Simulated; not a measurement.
Consider Mg2Ge in the anti-fluorite structure (space group Fm-3m, No. 225).

```cif
data_Ge4Mg8
_chemical_formula_sum 'Ge4 Mg8'
_space_group_name_H-M_alt 'Fm-3m'
_space_group_IT_number 225
_space_group_name_Hall '-F 4 2 3'
_cell_length_a 6.42117
_cell_length_b 6.42117
_cell_length_c 6.42117
_cell_angle_alpha 90.000
_cell_angle_beta 90.000
_cell_angle_gamma 90.000
loop_
_atom_site_label
_atom_site_type_symbol
_atom_site_symmetry_multiplicity
_atom_site_Wyckoff_symbol
_atom_site_fract_x
_atom_site_fract_y
_atom_site_fract_z
_atom_site_occupancy
Ge1 Ge 4 a 0.00000 0.00000 0.00000 1
Mg1 Mg 8 c 0.25000 0.25000 0.25000 1
```
(The calculation used a cell of 3 atoms; values per cell refer to that cell.)

Levels (PAW, earlier PAW set): PBE (420 eV, spin-orbit coupling left out); HSE06+SOC (420 eV, noncollinear with spin-orbit coupling).

The geometry is relaxed with PBE.

```
Quantity                                 Value
-------------------------  -------------------
PBE valence-band top at Γ  0.00, 0.00, 0.00 eV
PBE band gap                           0.17 eV
```

With HSE06+SOC at the same geometry, the valence-band top at Γ (three highest Kramers pairs, from the VBM) becomes 0.00, 0.00, -0.21 eV (PBE: 0.00, 0.00, 0.00 eV); the band gap grows by 0.297 eV (0.17 eV → 0.46 eV). The threefold valence maximum splits by Δso ≈ 0.21 eV.

Single points use the geometry relaxed with PBE. The hybrid gap comes from the SCF mesh plus the semilocal run's edge points and a few special points and is an upper bound. The spin-orbit shifts are approximate. No phonon test of stability was made. The zero or small gap of Mg2Ge can change with the level of theory.
